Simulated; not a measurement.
C11b MoSi2, treated with PBE (plane waves, PAW).

Numerical settings: plane-wave cutoff 520 eV, 28×28×28 k mesh, Fermi–Dirac smearing of 0.037 eV (width chosen automatically), no spin polarisation, scalar-relativistic PAW data made under PBE.

Computed at the level's own relaxed cell.

Hill averages of the elastic tensor: K = 204.6 GPa, G = 180.1 GPa. Volume 13.579 Å³/atom, mean atomic mass 50.704 u.

Problem. Work out the density, the sound velocities of a polycrystal and the elastic Debye temperature, and Pugh's ratio at this level.

Solution. ρ = 1.66054 × 50.704/13.579 = 6.200 g/cm³. v_l = √[(K + 4G/3)/ρ] = 8.469 km/s and v_t = √(G/ρ) = 5.390 km/s. The mean follows from 3/v_m³ = 1/v_l³ + 2/v_t³: v_m = 5.926 km/s. Θ_D = (ħ/k_B) v_m (6π²/V)^(1/3) = 76.38 K Å s/km × 5.926 × 1.6338 Å⁻¹ = 740 K, counting all atoms of the cell. K/G = 1.14, to be set beside Pugh's rough bound of 1.75 between brittle and ductile metals.
